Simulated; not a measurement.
## Worked sum: energy of one form of HfO2 over another

Subject: the energy of one form of HfO2 over another. The value is E(A) − E(B), in meV per atom.

A: HfO2 (fluorite, Fm-3m), 3 atoms in the cell. Conventional cell: a = b = c = 5.098 Å, α = β = γ = 90.00°. Its atoms are held on their ideal sites by symmetry: in the static limit this form is unstable to the shift of oxygen along one axis that leads to the tetragonal form B.

B: HfO2 (P4₂/nmc), 6 atoms in the cell.
```
CELL_PARAMETERS angstrom
      3.60478     0.00000     0.00000
      0.00000     3.60478     0.00000
      0.00000     0.00000     5.26483
ATOMIC_POSITIONS crystal
  Hf 0.50000 0.50000 0.50000
  Hf 0.00000 0.00000 0.00000
  O  0.00000 0.50000 0.69325
  O  0.00000 0.50000 0.19325
  O  0.50000 0.00000 0.80675
  O  0.50000 0.00000 0.30675
```

Setting: static, neutral cells (PAW) whose structures rest at the PBE level. The program runs with its PAW set soft_1. Other levels take these structures. The lattices are those relaxed with PBE, so at other levels the solids can be strained, which adds to the spread. A dispersion term (D3(BJ), or D4 for r2SCAN) was computed beside these levels and is taken off wherever the name lacks it. Spin-orbit coupling is left out.

Total energies of the cells in eV, at zero smearing width. They compare only within one column; the weights balance every element.

```csv
cell,atoms,weight,r2SCAN,r2SCAN+D4
A: HfO2 (fluorite),3,+2,-16876.90049,-16877.12281
B: HfO2 (P4₂/nmc),6,−1,-33753.99842,-33754.43182
```

r2SCAN: 2 × (-16876.90049) − (-33753.99842) = 0.197 eV; dividing by 6 atoms gives 33 meV/atom.

r2SCAN+D4: 2 × (-16877.12281) − (-33754.43182) = 0.186 eV; dividing by 6 atoms gives 31 meV/atom.

What follows from the r2SCAN value: Against the thermal energy at 300 K, k_BT = 25.9 meV, the difference of 32.9 meV per atom is 1.3 k_BT. To turn the order at 1000 K, where k_BT = 86.2 meV, the higher one would need 0.38 k_B per atom more entropy.
